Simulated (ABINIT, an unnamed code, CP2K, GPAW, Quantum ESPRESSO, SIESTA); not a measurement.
**Sn (I4_1/amd, 2 atoms in the cell) computed with different codes at matched settings**

Self-consistent single point.

```
CELL_PARAMETERS angstrom
     -2.94984     2.94984     1.60458
      2.94984    -2.94984     1.60458
      2.94984     2.94984    -1.60458
ATOMIC_POSITIONS crystal
  Sn 0.75000 0.25000 0.50000
  Sn 0.00000 0.00000 0.00000
```

Shared settings, as the unnamed code writes them: kpoints.mp_grid.grid = 9 9 9; scf.occupations.method = fermi_dirac; scf.occupations.width = 0.136 eV. Potentials and cutoffs stand in the table.

```
code                                                                                                                                      model  pressure (GPa)       cutoff
----------------  -----------------------------------------------------------------------------------------------------------------------------  --------------  -----------
unnamed                                                                                                         PBEsol, PAW files made with PBE           -1.84      default
CP2K                                                                 PBEsol, GPW, DZVP-MOLOPT-SR-GTH basis, GTH-PBE potentials (GTH_POTENTIALS)            1.45  grid 400 Ry
Quantum ESPRESSO                                                                           PBEsol, SSSP 1.1.2 efficiency (PBE) pseudopotentials           -1.75        40 Ry
SIESTA            GGA PBEsol, numerical atomic orbitals DZP, PseudoDojo PBEsol standard norm-conserving potentials (rewritten from UPF to PSML)           -1.22  grid 400 Ry
GPAW                                                                                      PBEsol, GPAW PAW datasets PBEsol (made by gpaw-setup)           -2.08       600 eV
ABINIT                                                                                       PBEsol, PAW (JTH v2.0 PBE PAW, files made for PBE)           -1.97        20 Ha
```

The spread over the programs that give each value: pressure within 3.53 GPa.

CP2K and SIESTA use small atom-centred bases, whose incompleteness enters pressures, forces and empty levels differently from a plane-wave cutoff. The unnamed code's pressure is given at a fixed set of plane waves, as the other plane-wave codes print theirs. In the pressure, CP2K (by 3.36) lies more than 1 GPa from the median of the plane-wave programs. Its potential also keeps the 4d electrons of Sn in the core (4 valence electrons per atom), so this difference can't be laid to the basis alone.

The starting cell comes from a database of computed structures (which also holds hypothetical and non-ambient phases and stackings), without a prior relaxation at this level. Its lattice was rescaled by a random factor within 2.5 % of one.

Left out of this page: Elk and FLEUR (not drawn, or without a comparable value).

Keys are those of the unnamed code.
